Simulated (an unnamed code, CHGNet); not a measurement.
For TeO2 (P4₁2₁2, No. 92), the machine-learned potential CHGNet 0.3.0 (trained on PBE and PBE+U data) gives:

```
Property                         Result
------------------------------  -------
equilibrium lattice constant a  5.086 Å
c axis length                   7.427 Å
```

What does r²SCAN (unnamed code, plane waves, PAW) give for the same quantities?


- lattice constant a: 4.844 Å (falls by 4.8 %)
- lattice parameter c: 7.704 Å (increases by 3.7 %)

Changes are worked out from the printed values.

Unless a cell is named, each level is at its own relaxed cell (CHGNet 0.3.0 16.01, r²SCAN 15.07 Å³/atom).

The unnamed code's density-functional and Hartree–Fock values are scalar-relativistic unless marked +SOC, with PAW data made under PBE.
